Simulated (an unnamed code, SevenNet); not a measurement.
## Equilibrium volume per atom of MgSe (P6₃mc, No. 186, 4 atoms in the cell; start mp-1018040; a measured phase of this formula has another space group) at several levels of theory

No measured value is used here.

```
level (code)           value (Å³/atom)
---------------------  ---------------
SevenNet-0                       27.02
LDA (unnamed code)                     25.30
PBE (unnamed code)                       [?]
PBE-D3(BJ) (unnamed code)              25.86
r²SCAN-D4 (unnamed code)               26.04
r²SCAN+rVV10 (unnamed code)            26.04
HSE06 (unnamed code)                     [?]
```

Q: Some entries are withheld; supply them.

A: 
- PBE (unnamed code), value (Å³/atom): 26.93
- HSE06 (unnamed code), value (Å³/atom): 26.38

SevenNet-0, LDA, PBE, PBE-D3(BJ), r²SCAN-D4, r²SCAN+rVV10, HSE06: the relaxation could not lower the start's symmetry, so the cell can be a saddle point above a distorted one. K meshes differ between the levels. The unnamed code's density-functional and Hartree–Fock values are scalar-relativistic unless marked +SOC, with PAW data made under PBE.

Machine-learned potentials (SevenNet-0) are trained on DFT data: a solid inside that data is no test of them.

A start named mp-… is a Materials Project structure, which need not be a measured phase.
